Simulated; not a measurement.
**A computed series for Al2Cu: response to strain**

Consider Al$_{2}$Cu (space group I4/mcm, No. 140; a = 6.059 Å, c = 4.874 Å). Axes: x, y, z lie along a, b, c of the conventional cell.

Strains are applied to the cell and any free atomic positions relax; under biaxial strain the out-of-plane vector relaxes too.

Method: PBE (plane waves to 420 eV, PAW, scalar-relativistic without spin-orbit coupling), earlier PAW set.

Notes on the quantities. energy relative to the base: free energy F; pressure: mean of the normal stresses, compression positive.

```csv
case,energy relative to the base,space group,pressure
base,0 meV/atom,I4/mcm (No. 140),0.0 GPa
"biaxial strain −0.88 %, plane normal [001], relaxed out of plane",+1.5 meV/atom,I4/mcm (No. 140),1.1 GPa
"biaxial strain +0.91 %, plane normal [001], relaxed out of plane",+1.5 meV/atom,I4/mcm (No. 140),-1.1 GPa
isotropic strain −1.86 %,+15 meV/atom,I4/mcm (No. 140),6.4 GPa
isotropic strain +0.99 %,+4.0 meV/atom,I4/mcm (No. 140),-2.8 GPa
uniaxial strain ε_xx = −3.76 %,+11 meV/atom,Ibam (No. 72),4.2 GPa
uniaxial strain ε_yy = +3.96 %,+12 meV/atom,Ibam (No. 72),-3.5 GPa
tensor shear ε_xz = +3.27 %,+6.1 meV/atom,C2/c (No. 15),0.2 GPa
tensor shear ε_xz = −1.42 %,+1.3 meV/atom,C2/c (No. 15),0.0 GPa
```

A biaxial case was relaxed in a doubled cell and then solved in the primitive one. Without a gap, meshes like the base's 12×12×12 leave anisotropic stresses uncertain by several tenths of a GPa, and small strain energies with them. No phonon test of stability was made. All final runs are without spin polarisation.

The program is a first-principles code.
